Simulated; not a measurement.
# MgSe, response to strain

Take MgSe in the rock salt structure (space group Fm-3m, No. 225; a = 5.450 Å) as the base. Axes: x, y, z lie along the cube axes.

Strains are applied to the cell and any free atomic positions relax; under biaxial strain the out-of-plane vector relaxes too.

All numbers come from PBEsol/PAW, spin-orbit coupling left out.

```csv
"biaxial strain, plane normal [111], relaxed out of plane (%)",band gap (eV)
0,1.78
0.42,1.72
0.83,1.67
1.25,1.62
1.67,1.57
2.08,?
2.5,1.47
```

### Question
Fit E_g = E₀ + Dε (ε in %) to the rows shown and predict the withheld row.

### Answer
Least squares on the printed values gives E₀ = 1.77 eV, D = -123 meV per % of strain (largest residual 0.01 eV); this predicts 1.52 eV, and the run gives 1.52 eV, in agreement.

Stability against distortions was not tested.
